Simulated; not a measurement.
Al (fcc), Σ3 (110) twist. One Si atom replaces one Al atom in a bicrystal of 31 atoms (one solute to 35 Å² of one boundary, a high coverage); atoms relaxed, cell held. Energies count from the site farthest from both boundaries, which lies only 4.2 Å away; negative means that the solute is drawn to the site. The cell is neutral. k-points: Γ-centred 5×7×2 mesh; occupations: Fermi-Dirac, 0.10 eV; spin polarisation not allowed. No spin-orbit coupling.

Sites tried, by distance from the nearest boundary plane (Å): 0.09, 0.09, 0.14, 1.34.

Task: Does Si segregate by PBE, and with what energy at each site?

Result: 0.09 Å: 0.13 eV; 0.09 Å: 0.13 eV; 0.14 Å: -0.02 eV; 1.34 Å: 0.19 eV. No site tried binds it by more than 0.05 eV.
